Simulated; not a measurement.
Start of a relaxation of Ge/Si0.75Ge0.25 zinc blende (001) superlattice on Ge (the alloy is one fixed pattern in a 16-atom cell, repeated, and so ordered):

```
CELL_PARAMETERS angstrom
      8.15530     0.00000     0.00000
      0.00000     8.15530     0.00000
      0.00000     0.00000    33.39645
ATOMIC_POSITIONS crystal
  Ge 0.00000 0.00000 0.00000
  Ge 0.00000 0.50000 0.00000
  Ge 0.50000 0.00000 0.00000
  Ge 0.50000 0.50000 0.00000
  Ge 0.25000 0.00000 0.04305
  Ge 0.25000 0.50000 0.04305
  Ge 0.75000 0.00000 0.04305
  Ge 0.75000 0.50000 0.04305
  Ge 0.25000 0.25000 0.08610
  Ge 0.25000 0.75000 0.08610
  Ge 0.75000 0.25000 0.08610
  Ge 0.75000 0.75000 0.08610
  Ge 0.00000 0.25000 0.12915
  Ge 0.00000 0.75000 0.12915
  Ge 0.50000 0.25000 0.12915
  Ge 0.50000 0.75000 0.12915
  Ge 0.00000 0.00000 0.17219
  Ge 0.00000 0.50000 0.17219
  Ge 0.50000 0.00000 0.17219
  Ge 0.50000 0.50000 0.17219
  Ge 0.25000 0.00000 0.21524
  Ge 0.25000 0.50000 0.21524
  Ge 0.75000 0.00000 0.21524
  Ge 0.75000 0.50000 0.21524
  Ge 0.25000 0.25000 0.25829
  Ge 0.25000 0.75000 0.25829
  Ge 0.75000 0.25000 0.25829
  Ge 0.75000 0.75000 0.25829
  Ge 0.00000 0.25000 0.30134
  Ge 0.00000 0.75000 0.30134
  Ge 0.50000 0.25000 0.30134
  Ge 0.50000 0.75000 0.30134
  Ge 0.00000 0.00000 0.34439
  Ge 0.00000 0.50000 0.34439
  Ge 0.50000 0.00000 0.34439
  Ge 0.50000 0.50000 0.34439
  Ge 0.25000 0.00000 0.38744
  Ge 0.25000 0.50000 0.38744
  Ge 0.75000 0.00000 0.38744
  Ge 0.75000 0.50000 0.38744
  Ge 0.25000 0.25000 0.43048
  Ge 0.25000 0.75000 0.43048
  Ge 0.75000 0.25000 0.43048
  Ge 0.75000 0.75000 0.43048
  Ge 0.00000 0.25000 0.47353
  Ge 0.00000 0.75000 0.47353
  Ge 0.50000 0.25000 0.47353
  Ge 0.50000 0.75000 0.47353
  Si 0.00000 0.00000 0.51658
  Ge 0.00000 0.50000 0.51658
  Si 0.50000 0.00000 0.51658
  Ge 0.50000 0.50000 0.51658
  Si 0.25000 0.00000 0.55687
  Si 0.25000 0.50000 0.55687
  Ge 0.75000 0.00000 0.55687
  Si 0.75000 0.50000 0.55687
  Si 0.25000 0.25000 0.59715
  Si 0.25000 0.75000 0.59715
  Si 0.75000 0.25000 0.59715
  Si 0.75000 0.75000 0.59715
  Si 0.00000 0.25000 0.63744
  Si 0.00000 0.75000 0.63744
  Ge 0.50000 0.25000 0.63744
  Si 0.50000 0.75000 0.63744
  Si 0.00000 0.00000 0.67772
  Ge 0.00000 0.50000 0.67772
  Si 0.50000 0.00000 0.67772
  Ge 0.50000 0.50000 0.67772
  Si 0.25000 0.00000 0.71801
  Si 0.25000 0.50000 0.71801
  Ge 0.75000 0.00000 0.71801
  Si 0.75000 0.50000 0.71801
  Si 0.25000 0.25000 0.75829
  Si 0.25000 0.75000 0.75829
  Si 0.75000 0.25000 0.75829
  Si 0.75000 0.75000 0.75829
  Si 0.00000 0.25000 0.79857
  Si 0.00000 0.75000 0.79857
  Ge 0.50000 0.25000 0.79857
  Si 0.50000 0.75000 0.79857
  Si 0.00000 0.00000 0.83886
  Ge 0.00000 0.50000 0.83886
  Si 0.50000 0.00000 0.83886
  Ge 0.50000 0.50000 0.83886
  Si 0.25000 0.00000 0.87915
  Si 0.25000 0.50000 0.87915
  Ge 0.75000 0.00000 0.87915
  Si 0.75000 0.50000 0.87915
  Si 0.25000 0.25000 0.91943
  Si 0.25000 0.75000 0.91943
  Si 0.75000 0.25000 0.91943
  Si 0.75000 0.75000 0.91943
  Si 0.00000 0.25000 0.95972
  Si 0.00000 0.75000 0.95972
  Ge 0.50000 0.25000 0.95972
  Si 0.50000 0.75000 0.95972
```

Method: PBE (plane waves to 420 eV, PAW). No spin–orbit coupling. Its k-point mesh 4×4×1, Fermi–Dirac width 0.01 eV.

Held fixed: cell quantities a, b, angles; free forces relaxed under 0.025 eV/Å.

### Question
What does it relax into, and how much energy is released?

### Answer
The energy falls by 0.364 eV, and the end has space group P1.

```
CELL_PARAMETERS angstrom
      8.15530     0.00000     0.00000
      0.00000     8.15530     0.00000
      0.00000     0.00000    33.29151
ATOMIC_POSITIONS crystal
  Ge 0.99998 0.00016 0.99952
  Ge 0.00088 0.49972 0.99944
  Ge 0.50003 0.99584 0.00026
  Ge 0.49912 0.50391 0.00018
  Ge 0.24935 0.99926 0.04305
  Ge 0.24934 0.50063 0.04321
  Ge 0.75066 0.99927 0.04302
  Ge 0.75064 0.50064 0.04281
  Ge 0.24999 0.24976 0.08602
  Ge 0.24898 0.75013 0.08636
  Ge 0.75002 0.25010 0.08589
  Ge 0.75102 0.74981 0.08623
  Ge 0.99990 0.24994 0.12920
  Ge 0.99989 0.75001 0.12964
  Ge 0.50011 0.24994 0.12916
  Ge 0.50011 0.75001 0.12917
  Ge 0.99993 0.00037 0.17257
  Ge 0.99997 0.49958 0.17252
  Ge 0.50008 0.00000 0.17242
  Ge 0.50003 0.49996 0.17236
  Ge 0.25013 0.00014 0.21569
  Ge 0.25013 0.49986 0.21559
  Ge 0.74988 0.00013 0.21569
  Ge 0.74988 0.49986 0.21558
  Ge 0.25010 0.25026 0.25885
  Ge 0.25005 0.74974 0.25881
  Ge 0.74990 0.25021 0.25881
  Ge 0.74996 0.74979 0.25876
  Ge 0.99986 0.25033 0.30197
  Ge 0.99987 0.74971 0.30197
  Ge 0.50014 0.25033 0.30198
  Ge 0.50014 0.74971 0.30197
  Ge 0.99997 0.00005 0.34498
  Ge 0.99961 0.49999 0.34531
  Ge 0.50003 0.00010 0.34494
  Ge 0.50039 0.49995 0.34527
  Ge 0.25013 0.00014 0.38802
  Ge 0.25013 0.49994 0.38829
  Ge 0.74987 0.00014 0.38805
  Ge 0.74987 0.49995 0.38873
  Ge 0.25004 0.24960 0.43127
  Ge 0.25034 0.75049 0.43115
  Ge 0.74997 0.24862 0.43163
  Ge 0.74964 0.75147 0.43150
  Ge 0.00073 0.24690 0.47464
  Ge 0.00071 0.75326 0.47425
  Ge 0.49928 0.24692 0.47468
  Ge 0.49926 0.75326 0.47465
  Si 0.00384 0.99923 0.51591
  Ge 0.99979 0.50095 0.51715
  Si 0.49613 0.00012 0.51623
  Ge 0.50024 0.50006 0.51748
  Si 0.24932 0.99958 0.55633
  Si 0.24936 0.50057 0.55821
  Ge 0.75065 0.99961 0.55640
  Si 0.75068 0.50063 0.55866
  Si 0.24624 0.24859 0.59626
  Si 0.25010 0.75159 0.59692
  Si 0.75379 0.25143 0.59736
  Si 0.74984 0.74883 0.59801
  Si 0.00126 0.24675 0.63680
  Si 0.00116 0.75339 0.63651
  Ge 0.49882 0.24664 0.63690
  Si 0.49877 0.75334 0.63692
  Si 0.00383 0.99918 0.67637
  Ge 0.00071 0.50098 0.67744
  Si 0.49615 0.99622 0.67748
  Ge 0.49937 0.50397 0.67857
  Si 0.24872 0.99876 0.71714
  Si 0.24874 0.50114 0.71915
  Ge 0.75122 0.99880 0.71717
  Si 0.75133 0.50124 0.71921
  Si 0.24615 0.24826 0.75678
  Si 0.24931 0.75172 0.75777
  Si 0.75389 0.25145 0.75778
  Si 0.75061 0.74866 0.75877
  Si 0.00126 0.24648 0.79733
  Si 0.00116 0.75347 0.79739
  Ge 0.49881 0.24638 0.79738
  Si 0.49876 0.75340 0.79745
  Si 0.00382 0.99932 0.83721
  Ge 0.00093 0.50065 0.83799
  Si 0.49614 0.99610 0.83822
  Ge 0.49914 0.50387 0.83905
  Si 0.24872 0.99867 0.87804
  Si 0.24869 0.50102 0.87974
  Ge 0.75121 0.99872 0.87805
  Si 0.75136 0.50112 0.87946
  Si 0.24618 0.24876 0.91767
  Si 0.24903 0.75097 0.91873
  Si 0.75384 0.25269 0.91833
  Si 0.75091 0.74716 0.91940
  Si 0.00053 0.24980 0.95802
  Si 0.00047 0.75008 0.95846
  Ge 0.49952 0.24973 0.95806
  Si 0.49949 0.75001 0.95813
```
